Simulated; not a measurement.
The reference is HgS in the zinc blende structure (space group F-43m, No. 216; a = 5.9916 Å). Axes: x, y, z lie along the cube axes.

Calculations: PBE, scalar-relativistic without spin-orbit coupling.

Strains are applied to the cell and any free atomic positions relax.

One change was made to it. Results:

The pressure (mean of the normal stresses, compression positive) goes from zero to -0.7 GPa; the energy rises by 1.1 meV/atom; the shortest interatomic distance increases by 1.3 pm, from 259.4 pm to 260.7 pm.

Name the change that was made.
(A) uniaxial strain ε_zz = −3.00 %
(B) uniaxial strain ε_zz = +1.50 %
(C) uniaxial strain ε_zz = −2.00 %
(D) uniaxial strain ε_zz = +2.50 %

B, uniaxial strain ε_zz = +1.50 %. For comparison, the shortest interatomic distance in the other runs: uniaxial strain ε_zz = +2.50 % gives 261.6 pm; uniaxial strain ε_zz = −3.00 % gives 256.9 pm; uniaxial strain ε_zz = −2.00 % gives 257.7 pm.

A case with no gap was solved on a k-mesh chosen for an insulator, which is coarse for it. No phonon test of stability was made. All final runs are without spin polarisation. Gaps under 0.05 eV, about the width of the smearing, are given as zero.
